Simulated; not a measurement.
# What biaxial strain +4.99 %, plane normal [001], relaxed out of plane does to ZrS2

Base system: ZrS2 in the CdI2 type structure (space group P-3m1, No. 164; a = 3.674 Å, c = 5.860 Å; layered, stacked along the Cartesian z axis). Axes: x lies along a and z along c of the hexagonal cell.

Perturbation: biaxial strain +4.99 %, plane normal [001], relaxed out of plane (Cartesian); in-plane vectors clamped, the third vector and the atoms free.

Level of theory: r2SCAN+rVV10, no spin-orbit coupling. k-mesh 10×10×6 (Γ-centred); smearing 0.05 eV (Fermi–Dirac).

Volume per atom: 24.52 Å³ (base 22.84 Å³)
Space group: P-3m1 (No. 164) (base P-3m1 (No. 164))
Shortest interatomic distance: 2.607 Å (base 2.565 Å)
Band gap: 1.37 eV (base 1.17 eV)
Smallest direct gap: 1.48 eV (base 1.81 eV)
Width of the top valence band: 1.86 eV (base 1.97 eV)
Valence-band top at Γ (three highest levels, from the VBM): 0.00, -0.56, -0.56 eV
Valley order (the lowest conduction-band minima on the path, energy above the VBM, named in the base's zone): L (0, 1/2, 1/2) 1.37 eV; M (0, 1/2, 0) 1.40 eV; A (0, 0, 1/2) 1.43 eV; K (-1/3, -1/3, 0) 1.77 eV
Out-of-plane strain: -2.58 %
Ratio −ε⊥/ε∥: 0.52
Mean in-plane stress (compression positive): -7.0 GPa

Final structure (turned so that z lies along the plane normal):

```xyz
3
Lattice="3.8576 0.0000 0.0000 1.9288 3.3408 0.0000 0.0000 0.0000 5.7089" Properties=species:S:1:pos:R:3 pbc="T T T"
Zr     0.0000     0.0000     0.0000
S      1.9288     1.1136     1.3542
S      3.8576     2.2272     4.3547
```

Stability against distortions was not tested.
